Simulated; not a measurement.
# A computed series for Ag: response to strain

The parent structure is Ag in the fcc (Cu type) structure (space group Fm-3m, No. 225; a = 4.104 Å; relaxed with 0.1 eV smearing). Axes: x, y, z lie along the cube axes.

Strains are applied to the cell and any free atomic positions relax; under biaxial strain the out-of-plane vector relaxes too.

Computed with r2SCAN/PAW, scalar-relativistic without spin-orbit coupling.

Candidates:
(a) biaxial strain +0.42 %, plane normal [111], relaxed out of plane
(b) biaxial strain +1.67 %, plane normal [111], relaxed out of plane
(c) biaxial strain +1.25 %, plane normal [111], relaxed out of plane
(d) biaxial strain +0.83 %, plane normal [111], relaxed out of plane
(e) biaxial strain +2.50 %, plane normal [111], relaxed out of plane

Notes on the quantities. in-plane stress: mean in-plane stress (compression positive).

Question: Order them by in-plane stress, highest first.

Answer: (a) biaxial strain +0.42 %, plane normal [111], relaxed out of plane (-0.7 GPa), (d) biaxial strain +0.83 %, plane normal [111], relaxed out of plane (-1.3 GPa), (c) biaxial strain +1.25 %, plane normal [111], relaxed out of plane (-1.9 GPa), (b) biaxial strain +1.67 %, plane normal [111], relaxed out of plane (-2.5 GPa), (e) biaxial strain +2.50 %, plane normal [111], relaxed out of plane (-3.4 GPa)

Whether these cells are dynamically stable was not tested.
